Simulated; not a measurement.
Start of a relaxation of fcc Cu (1 1 1) on germanium (1 1 1) (film strained to the substrate, started from cuts of the bulks and a machine-learned relaxation), prepared with a machine-learned potential:

```
CELL_PARAMETERS angstrom
      7.05453     0.00000     0.01403
      3.52726     6.10940     0.00632
      2.11004    -1.52988    23.98522
ATOMIC_POSITIONS crystal
  Ge 0.85915 0.42462 0.03515
  Ge 0.73457 0.12057 0.03810
  Ge 0.16352 0.77266 0.03419
  Ge 0.86696 0.45534 0.13616
  Ge 0.55341 0.11054 0.13306
  Ge 0.20530 0.77953 0.13415
  Ge 0.19389 0.12428 0.16518
  Ge 0.85922 0.79256 0.17278
  Ge 0.52193 0.45573 0.17127
  Ge 0.13291 0.15447 0.26992
  Ge 0.81130 0.82216 0.27680
  Ge 0.47713 0.47524 0.27514
  Ge 0.45719 0.82756 0.30171
  Ge 0.12605 0.48773 0.30910
  Ge 0.79411 0.16248 0.31426
  Ge 0.41369 0.85254 0.40475
  Ge 0.07866 0.51834 0.41368
  Ge 0.74359 0.18859 0.41976
  Ge 0.72228 0.54296 0.44766
  Ge 0.39164 0.18783 0.44781
  Ge 0.07662 0.85492 0.44781
  Ge 0.59308 0.68126 0.54663
  Ge 0.32184 0.12646 0.54671
  Ge 0.14887 0.85461 0.54658
  Cu 0.37018 0.65134 0.62483
  Cu 0.93856 0.80963 0.62349
  Cu 0.52698 0.95568 0.62481
  Cu 0.06627 0.11327 0.62468
  Cu 0.65525 0.23965 0.62343
  Cu 0.22457 0.38653 0.62385
  Cu 0.80139 0.52414 0.62365
  Cu 0.80668 0.31251 0.70806
  Cu 0.38081 0.44746 0.70839
  Cu 0.95222 0.59514 0.70718
  Cu 0.52167 0.73735 0.70750
  Cu 0.09597 0.88053 0.70710
  Cu 0.66939 0.02219 0.70814
  Cu 0.23887 0.16381 0.70754
  Cu 0.24845 0.94732 0.79151
  Cu 0.82171 0.09065 0.79133
  Cu 0.39162 0.23138 0.79217
  Cu 0.96412 0.38030 0.79144
  Cu 0.53771 0.51770 0.79208
  Cu 0.10755 0.66283 0.79146
  Cu 0.67668 0.80371 0.79156
  Cu 0.68991 0.58822 0.87705
  Cu 0.26784 0.72363 0.87533
  Cu 0.82951 0.87090 0.87469
  Cu 0.40217 0.01107 0.87607
  Cu 0.97246 0.16557 0.87433
  Cu 0.54546 0.29722 0.87551
  Cu 0.11648 0.44664 0.87597
  Cu 0.13760 0.21964 0.95938
  Cu 0.68233 0.37377 0.95944
  Cu 0.27125 0.49997 0.95997
  Cu 0.84281 0.66275 0.96183
  Cu 0.41890 0.79633 0.96233
  Cu 0.98640 0.94371 0.95334
  Cu 0.55225 0.07911 0.96066
```

These are PBE (plane waves to 420 eV, PAW) values and carry that method's errors. Scalar-relativistic, without spin–orbit coupling; the runs are not spin-polarised. Its k-point mesh 4×4×1, Fermi–Dirac width 0.05 eV.

Held fixed: cell quantities a, b, gamma; free forces relaxed under 0.04 eV/Å.

Question: What does it relax into, and how much energy is released?

Answer: The energy falls by 0.665 eV, and the end has space group P1.

```
CELL_PARAMETERS angstrom
      7.05414    -0.00032     0.07579
      3.52666     6.10891     0.10175
      2.31930    -1.27651    24.33044
ATOMIC_POSITIONS crystal
  Ge 0.88117 0.38469 0.03813
  Ge 0.70662 0.12020 0.03852
  Ge 0.14243 0.94365 0.03828
  Ge 0.86527 0.49617 0.13661
  Ge 0.53946 0.15857 0.13688
  Ge 0.20121 0.83323 0.13657
  Ge 0.18304 0.17140 0.17138
  Ge 0.85602 0.83524 0.17155
  Ge 0.52014 0.49866 0.17129
  Ge 0.13849 0.18877 0.27448
  Ge 0.81171 0.84858 0.27435
  Ge 0.47136 0.51593 0.27440
  Ge 0.46091 0.85601 0.30394
  Ge 0.12409 0.52398 0.31089
  Ge 0.79087 0.19024 0.31100
  Ge 0.41504 0.87306 0.40459
  Ge 0.07823 0.54129 0.41382
  Ge 0.74306 0.20800 0.41638
  Ge 0.72184 0.55897 0.44547
  Ge 0.39269 0.20431 0.44578
  Ge 0.07618 0.87608 0.44583
  Ge 0.58698 0.69110 0.54437
  Ge 0.32539 0.12607 0.54458
  Ge 0.15001 0.86484 0.54473
  Cu 0.36867 0.64725 0.62330
  Cu 0.94661 0.80423 0.62354
  Cu 0.53132 0.94958 0.62339
  Cu 0.06693 0.11198 0.62444
  Cu 0.65715 0.23497 0.62449
  Cu 0.22637 0.37557 0.62364
  Cu 0.79620 0.52540 0.62309
  Cu 0.80889 0.29902 0.70850
  Cu 0.38157 0.43645 0.70747
  Cu 0.95360 0.58053 0.70644
  Cu 0.52083 0.72678 0.70715
  Cu 0.09855 0.86657 0.70792
  Cu 0.67045 0.00788 0.70793
  Cu 0.24107 0.14875 0.70791
  Cu 0.24986 0.92655 0.79238
  Cu 0.82176 0.06884 0.79203
  Cu 0.39429 0.21334 0.79137
  Cu 0.96637 0.35500 0.79186
  Cu 0.53487 0.49914 0.79136
  Cu 0.10730 0.63870 0.79108
  Cu 0.68044 0.78080 0.79099
  Cu 0.68778 0.55823 0.87524
  Cu 0.25922 0.70073 0.87529
  Cu 0.83538 0.83775 0.87507
  Cu 0.40901 0.98717 0.87469
  Cu 0.97485 0.12989 0.87734
  Cu 0.54869 0.27354 0.87571
  Cu 0.12099 0.41244 0.87563
  Cu 0.15434 0.18584 0.95972
  Cu 0.68052 0.35300 0.96073
  Cu 0.27309 0.47509 0.95883
  Cu 0.84223 0.61420 0.95911
  Cu 0.41487 0.76505 0.95843
  Cu 0.98683 0.88257 0.95957
  Cu 0.56582 0.04274 0.95902
```
